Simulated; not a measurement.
# Quick settings and what they miss: SrSn2Au2 (P4/nmm, 10 atoms in the cell)

Self-consistent single point.

```yaml
crystal:
  lattice:
    - [4.57122, 0.00000, 0.00000]
    - [0.00000, 4.57122, 0.00000]
    - [0.00000, 0.00000, 11.15639]
  atoms:
    - { symbol: Sr, position: [0.00000, 0.50000, 0.26168] }
    - { symbol: Sr, position: [0.50000, 0.00000, 0.73832] }
    - { symbol: Sn, position: [0.00000, 0.00000, 0.00000] }
    - { symbol: Sn, position: [0.50000, 0.50000, 0.00000] }
    - { symbol: Sn, position: [0.00000, 0.50000, 0.62870] }
    - { symbol: Sn, position: [0.50000, 0.00000, 0.37130] }
    - { symbol: Au, position: [0.00000, 0.00000, 0.50000] }
    - { symbol: Au, position: [0.50000, 0.50000, 0.50000] }
    - { symbol: Au, position: [0.00000, 0.50000, 0.86267] }
    - { symbol: Au, position: [0.50000, 0.00000, 0.13733] }
```

Method of the run: LDA (PW92), PAW files made with PBE (plane waves).

Base settings: basis.ecutwfc = 420 eV; kpoints.mp_grid.grid = 6 6 3; hamiltonian.xc = lda; hamiltonian.pseudopotentials = {kind: paw} (the program's default PAW files); scf.occupations.method = methfessel_paxton; scf.occupations.width = 0.05 eV.

Tight run (finer mesh or higher cutoff; not a proven limit): basis.ecutwfc: 420 eV → 590 eV; kpoints.mp_grid.grid: 6 6 3 → 9 9 5; scf.convergence.dr2_threshold: default (1e-07 eV) → 1e-09 eV. It gave Fermi level (on the code's own zero) 13.55 eV; pressure 1.67 GPa; largest force (vector length) 0.030 eV/Å.

Quick runs, as changes from the base:
- A: the base itself
- B: basis.ecutwfc: 420 eV → 250 eV; kpoints.mp_grid.grid: 6 6 3 → 6 6 6; scf.convergence.dr2_threshold: default (1e-07 eV) → 0.001 eV
- C: basis.ecutwfc: 420 eV → 250 eV; kpoints.mp_grid.grid: 6 6 3 → 1 1 1; scf.occupations.method: methfessel_paxton → cold; scf.occupations.width: 0.05 eV → 0.272 eV; kpoints.mp_grid.shift: default → 0.5 0.5 0.5
- D: basis.ecutwfc: 420 eV → 210 eV; kpoints.mp_grid.grid: 6 6 3 → 4 4 4; hamiltonian.xc: lda → pbesol; scf.occupations.method: methfessel_paxton → gaussian; scf.occupations.width: 0.05 eV → 0.2 eV; scf.convergence.dr2_threshold: default (1e-07 eV) → 0.001 eV [PBEsol]
- E: basis.ecutwfc: 420 eV → 295 eV; kpoints.mp_grid.grid: 6 6 3 → 4 4 4; hamiltonian.xc: lda → pbesol [PBEsol]

Energies are extrapolated to zero smearing width, which holds to low order in the width alone.

Dashes: time of C, D, E, under 30 s; energy of D, E, another energy zero.

† marks runs with another functional, U, potentials or spin treatment: their distance from the tight run is not a convergence error alone.

The count of work is k-points × plane waves × bands × iterations; it is no time. Core times come from one kind of shared machine and are given to one figure; runs under 30 s give none.

Pressures in the table are the program's without its Pulay estimate, at a fixed set of plane waves; the tight run's value above holds the estimate.

The starting cell comes from a database of computed structures (which also holds hypothetical and non-ambient phases and stackings), without a prior relaxation at this level. Its lattice was rescaled by a random factor within 2.5 % of one.

```
run  energy less tight (meV/atom)  pressure less tight (GPa)  largest miss in a force vector (eV/Å)  count of work / tight  core time / tight (rough)
---  ----------------------------  -------------------------  -------------------------------------  ---------------------  -------------------------
A                             4.2                       0.17                                  0.054                   0.22                        0.2
B                           600.6                     -30.49                                  0.100                   0.13                        0.2
C                          -152.6                     -29.76                                  2.223                 0.0054                          –
D†                              –                    -120.86                                  0.117                  0.045                          –
E†                              –                      -1.71                                  0.159                   0.10                          –
```

Among the runs at the tight run's level, the energy misses run from 4.2 to 600.6 meV/atom.

Left out of this page: 1 run of the series outside the window shown, repeating another row's setting, or not comparable.

Keys are those of the program.
